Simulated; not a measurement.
Functionals compared on the (10-11) surface of beta Si3N4 in its 1x1 cell (cut with top plane N, bottom plane N), outermost plane spacing 0.29 Å in the ideal cut (in the relaxation 2 N–Si, 2 Si–Si bonds formed), in the program (plane waves, PAW). The structure was relaxed with PBE; the other rows are single points on it, each with its references at the same level. Cutoff 420 eV (500 eV for r2SCAN). Ionisation potential less electron affinity is the bulk band gap; PBE's edges come from a band calculation, the others move with the bulk's levels on the slab's mesh.

Model: 70-atom slab, N40Si30, 13.1 Å thick at the start, 4x4x1 mesh, Fermi-Dirac 0.025 eV, dipole correction, all atoms relaxed; symmetry of the start imposed; no spin, no spin-orbit, no U. These notes are the PBE run's.

| functional | surface energy (J/m²) | ionisation potential (eV) | electron affinity (eV) | gap of the slab on its k-mesh (eV) | highest filled level below the top vacuum level (eV) | rough cost of the single point |
|---|---|---|---|---|---|---|
| PBE | 2.69 | 6.26 | 2.01 | 1.99 | 6.04 | – |
| LDA | 3.02 | 6.54 | 2.46 | 1.95 | 6.34 | around 5 core-minutes (rough) |
| PBEsol | 2.84 | 6.30 | 2.18 | 1.98 | 6.10 | about 5 core-minutes (a rough figure) |
| RPBE | 2.52 | 6.15 | 1.81 | 2.03 | 5.92 | around 6 core-minutes (rough) |
| r2SCAN | (withheld) | (withheld) | (withheld) | (withheld) | (withheld) | around 8 core-minutes (rough) |

Q: Some entries are withheld; supply them.

A: 
- r2SCAN, surface energy (J/m²): 3.03
- r2SCAN, ionisation potential (eV): 6.55
- r2SCAN, electron affinity (eV): 1.64
- r2SCAN, gap of the slab on its k-mesh (eV): 2.39
- r2SCAN, highest filled level below the top vacuum level (eV): 6.28

The program is a code for electronic structure.
